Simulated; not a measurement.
A calculation on LaC2 (I4/mmm, No. 139) returned lattice constant a 3.954 Å, lattice parameter c 6.575 Å.

Q: Which level of theory produced these numbers?
(A) r²SCAN
(B) PBEsol
(C) LDA
(D) PBE-D3(BJ)

A: A, r²SCAN

The others give: PBE-D3(BJ) 3.913 Å, 6.541 Å; PBEsol 3.891 Å, 6.529 Å; LDA 3.860 Å, 6.494 Å.

Unless a cell is named, each level is at its own relaxed cell (LDA 16.12, PBE-D3(BJ) 16.69, PBEsol 16.48, r²SCAN 17.13 Å³/atom).

The program's density-functional and Hartree–Fock values are scalar-relativistic unless marked +SOC, with PAW data made under PBE.
